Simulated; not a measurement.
# Sn: Li interstitial (started 2.19 Å from the nearest host atom), relaxed without symmetry

Consider a 24-atom supercell of Sn (space group I4_1/amd, No. 141; a = 5.833 Å, c = 3.158 Å) at its relaxed geometry.

The change: a neutral Li interstitial (started 2.19 Å from the nearest host atom), atoms relaxed at fixed cell.

Calculations: PBEsol (PAW; 420 eV plane waves; scalar-relativistic without spin-orbit coupling). Settings: 4×4×4 k-points, 0.05 eV Fermi–Dirac smearing.

```yaml
pressure: 1.6 GPa (base 0.0 GPa)
largest_displacement_of_a_host_atom_from_its_site_in_the_perfect_cell: 0.38 Å
final_site_of_the_added_atom: 7 Sn at 2.57–3.04 Å
```

The defect repeats every 8.8–8.9 Å along the cell vectors, so the values are for this concentration (one Li per 24 Sn), not for the dilute limit. The cell with the added atom had no symmetry (P1) from the start, so none held the atoms in place. The defect cell is not spin-polarised.
